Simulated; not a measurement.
**How the smallest direct gap on the k points sampled of LaAlO₃ (R-3c, No. 167) moves with the method**

No measured gap is used here.

```json
[
 {"level (code)": "LDA", "value (eV)": "3.90", "cell (Å³/atom)": "10.49"},
 {"level (code)": "PBE", "value (eV)": "3.59", "cell (Å³/atom)": "11.05"},
 {"level (code)": "r²SCAN", "value (eV)": "[?]", "cell (Å³/atom)": "11.05"},
 {"level (code)": "r²SCAN+rVV10", "value (eV)": "4.38", "cell (Å³/atom)": "10.81"},
 {"level (code)": "dielectric-dependent PBEsol hybrid", "value (eV)": "5.19", "cell (Å³/atom)": "11.05"},
 {"level (code)": "PBE0", "value (eV)": "5.66", "cell (Å³/atom)": "11.05"},
 {"level (code)": "r²SCAN0", "value (eV)": "[?]", "cell (Å³/atom)": "11.05"}
]
```

Task: Some entries are withheld; supply them.

Result: 
- r²SCAN, value (eV): 4.07
- r²SCAN0, value (eV): 6.02

At these levels the smallest gap is indirect and lower: LDA 3.89 eV, PBE 3.58 eV, r²SCAN+rVV10 4.33 eV. Computed values are for a static lattice. Levels without +SOC have no spin–orbit coupling; where heavier elements are present it shifts gaps, mostly down, and can invert bands.  Values are at a measured cell whose temperature isn't given, and the gap depends on the volume too; LDA at the level's own equilibrium cell; r²SCAN+rVV10 at the level's own relaxed cell. Cutoffs and k meshes differ between the levels. The program's density-functional and Hartree–Fock values are scalar-relativistic unless marked +SOC, with PAW data made under PBE.
